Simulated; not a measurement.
Input and output of a self-consistent single point for NaCaHfBiO6 (P1, 10 atoms in the cell) (unnamed code).

Method of the run: PBE0 (plane waves, PAW; the unnamed code).

```xyz
10
Lattice="0.0000 4.1386 4.1386 4.1386 0.0000 4.1386 4.1386 4.1386 0.0000" Properties=species:S:1:pos:R:3 pbc="T T T"
Na     6.2010     6.2216     6.2505
Ca     2.0901     2.0600     2.0765
Hf     4.1391     4.1374     4.1355
Bi     0.0854     0.0013    -0.0482
O      2.1034     4.1112     4.1298
O      4.1686     6.2195     4.1234
O      6.1377     4.1627     4.1775
O      4.0720     2.0532     4.1316
O      4.1495     4.1338     6.1902
O      4.1010     4.1469     2.0811
```

Reference input (self-consistent single point, DFT, HSE06, plane waves, default PAW files): basis.ecutwfc = 420 eV; kpoints.mp_grid.grid = 3 3 3; hamiltonian.xc = hse06; hamiltonian.pseudopotentials = {kind: paw}, with the files named one by one; scf.occupations.method = fermi_dirac; scf.occupations.width = 0.05 eV. This run's input differs from it in these lines:

Unnamed-code input:
```diff
@@ -23,3 +23,3 @@
 hamiltonian:
-  xc: hse06
+  xc: pbe0
   pseudopotentials:
```

Output, abridged:

```
   [... inner SCF lines left out ...]
SCF 1 stopped early in 4 iterations: F = -34831.730829 eV  dr2 = 1.36e-4
Functional: x = 0.75 pbe(κ = 0.804, μ = 0.2195149727645171) + 0.25 exact, c = pbe(β = 0.06672455060314922)
Exchange kernel: α = 0.2500, full range, Wigner–Seitz truncation, v(0) = 8483.1395 eV·Å³, q-mesh 3×3×3, nearest image of the exchange supercell L = 17.56 Å, …
SCF 2 stopped early in 7 iterations: F = -34830.819218 eV  dr2 = 1.42e-5
hybrid outer 1: dexx = +6.738e-2 eV, tail = 1.25e-3 eV
   [... lines left out ...]
hybrid outer 2: dexx = +3.995e-6 eV, tail = 3.32e-7 eV, Δε = 9.82e-3 eV (about 4.77e-4 eV left of the loop's levels), ΔF = 9.71e-3 eV/Å (tail 2.23e-3)
Exchange kernel: α = 0.2500, full range, Wigner–Seitz truncation, v(0) = 8483.1395 eV·Å³, q-mesh 3×3×3, nearest image of the exchange supercell L = 17.56 Å, …
SCF 4 converged in 2 iterations: F = -34830.818564 eV  dr2 = 8.86e-10
hybrid outer 3: dexx = +2.997e-9 eV, tail = 2.44e-9 eV, Δε = 1.14e-4 eV (about 2.19e-5 eV left of the loop's levels), ΔF = 1.18e-4 eV/Å (tail 2.44e-4)
hybrid SCF converged: 3 outer / 16 inner (+4 warm-up), last move |dexx| = 3.00e-9 eV, tail = 2.44e-9 eV
Stability not checked (fock_operator)
Free energy (F): -34830.818564 eV
Frozen-core exchange: fock
Internal energy: -34830.818564 eV  (E = F + TS)
E sigma→0 (E₀):  -34830.818564 eV
Fermi energy:    8.604250 eV
--- Forces (eV/Å), atoms counted from 1 ---
  atom   1  Na     0.10217744    -0.05735410    -0.15531021
  atom   2  Ca     0.12755498     0.13368847     0.15918755
  atom   3  Hf     0.76070984     0.01482341    -0.46094442
  atom   4  Bi    -2.37907548    -0.05351300     1.39976960
   [... lines left out ...]
  atom  10  O      0.23309141    -0.09934667    -0.87580377
--- Stress (GPa, compression-positive) ---
       -3.778782      -0.226114       0.228592
       -0.226114      -5.869955       0.463434
        0.228592       0.463434      -5.497008
  P = ⅓ Tr σ = -5.0486 GPa (-50.486 kbar)
  The stress holds the Pulay correction. Without it, at fixed plane waves, as pw.x and ABINIT print it: P = -5.4343 GPa
```

The run converged, with 20 iterations in all over 4 SCF loops. Against the reference run the pressure hardly changes (-4.99 to -5.05 GPa), the largest force moves little (2.756 to 2.761 eV/Å) and the gap on the mesh goes from 2.951 to 3.697 eV.

The starting cell comes from a database of computed structures (which also holds hypothetical and non-ambient phases and stackings), without a prior relaxation at this level. Its atoms were displaced at random from the sites of space group no. 216. Spin-orbit coupling is off. With a pressure of about -5 GPa the cell is away from its equilibrium volume at this level. Forces in this geometry exceed 1 eV/Å. The unnamed code's pressure includes its estimate of the finite-basis (Pulay) stress.

Cost on one core of a shared machine: roughly 4 min.
